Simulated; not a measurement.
# Effect of uniaxial strain ε_zz = −3.00 % on CsPbCl3

The reference is CsPbCl$_{3}$ in the cubic perovskite structure (space group Pm-3m, No. 221; a = 5.7356 Å). Axes: x, y, z lie along the cube axes.

Perturbation: uniaxial strain ε_zz = −3.00 %, all other strain components held at zero; the atoms relax in the strained cell.

The values are results of PBE (PAW; 420 eV plane waves; scalar-relativistic without spin-orbit coupling), not measurements. Settings: 6×6×6 k-points, 0.05 eV Fermi–Dirac smearing.

The volume per atom falls by 1.132 Å³, from 37.74 Å³ to 36.60 Å³ and the space group becomes P4/mmm (No. 123) (base: Pm-3m (No. 221)). The shortest interatomic distance decreases by 8.6 pm, from 286.8 pm to 278.2 pm and the energy goes up by 5.9 meV/atom. The pressure (mean of the normal stresses, compression positive) goes from zero to 7.6 kbar and the band gap falls by 0.20 eV, from 2.21 eV to 2.01 eV. The gap character is direct at A and the hole mass becomes 0.18 mₑ along z, 0.22 mₑ across (at R) (base: 0.22 mₑ (at R)). The stress (xx, yy, zz, yz, xz, xy; compression positive) is (0.26, 0.26, 1.77, 0.00, 0.00, 0.00) GPa.

With Pb present, leaving out spin-orbit coupling can change the band edges. Masses are band curvatures over ±0.01 Å⁻¹ around the edge. No phonon test of stability was made. Many cubic perovskites are stable only at high temperature; tilts and polar distortions were not tested. This is not the structure that CsPbCl3 has at room temperature and ambient pressure. Labels are those of the standard path for the cell's own space group.
